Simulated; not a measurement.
# KI: pressure series

Take KI in the rock salt structure (space group Fm-3m, No. 225) as the base.

```
KI
1.0
    0.00000     3.59063     3.59063
    3.59063     0.00000     3.59063
    3.59063     3.59063     0.00000
I K
1 1
Direct
  0.00000   0.00000   0.00000
  0.50000   0.50000   0.50000
```

Cell and atoms are relaxed at each pressure.

Levels (PAW): PBE (420 eV, without spin-orbit coupling); r2SCAN (500 eV, no spin-orbit coupling).

The base cell above is that of PBE; each level relaxes its own structures.

```csv
case,"band gap, PBE","band gap, r2SCAN"
pressure −1 GPa,3.59 eV,[?]
pressure 3 GPa,4.31 eV,5.05 eV
pressure 7 GPa,4.33 eV,4.75 eV
pressure 15 GPa,3.78 eV,4.23 eV
pressure 30 GPa,2.99 eV,3.47 eV
pressure 50 GPa,2.14 eV,[?]
pressure 75 GPa,1.27 eV,[?]
pressure 100 GPa,0.51 eV,[?]
```

Q: What belongs in the blanks?

A: 
- pressure −1 GPa, band gap, r2SCAN: 4.34 eV
- pressure 50 GPa, band gap, r2SCAN: 2.67 eV
- pressure 75 GPa, band gap, r2SCAN: 1.82 eV
- pressure 100 GPa, band gap, r2SCAN: 1.08 eV

PBE lies below r2SCAN in every row, by roughly 0.4 eV to 0.7 eV. They disagree on the order of pressure 7 GPa and pressure 3 GPa and of 1 more pair.

With I present, leaving out spin-orbit coupling can change the band edges. Load acts through the strain it causes; cell and atoms are relaxed under it. Stability against distortions was not tested. No other phases were tried under pressure. Real KI leaves rock salt for the CsCl structure under modest pressure, so the high-pressure rows describe a hypothetical rock salt phase.
